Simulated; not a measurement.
Consider SnO (space group P4/nmm, No. 129; a = 3.769 Å, c = 4.557 Å; layered, stacked along the Cartesian z axis; relaxed with 0.1 eV smearing). Axes: x, y, z lie along a, b, c of the conventional cell.

Method: PBEsol-D3(BJ)/PAW, scalar-relativistic without spin-orbit coupling.

The change: every lattice vector is shortened by 2.40 %, atoms relaxed at fixed cell.

**Question.** Predict the stress tensor and what it implies for the stiffness.

**Answer.** Stress of the strained cell less that of the base (GPa, compression positive):
```
    6.0     0.0     0.0
    0.0     6.0     0.0
    0.0     0.0     3.3
```

Then B = −ΔP/(ΔV/V₀) with ΔV/V₀ = -0.0703 gives secant stiffness values (nonlinear terms included at this strain): B (at held cell shape, above the free-shape value) ≈ 73 GPa.

As a check, the harmonic strain energy −½ V₀ Δσ:ε is 19 meV/atom; the computed energy rise is 17 meV/atom.

Whether these cells are dynamically stable was not tested. The final runs are not spin-polarised. Both cells come out metallic at this level, with overlapping bands, whereas real SnO is a semiconductor; the stress and stiffness are those of this metallic state.
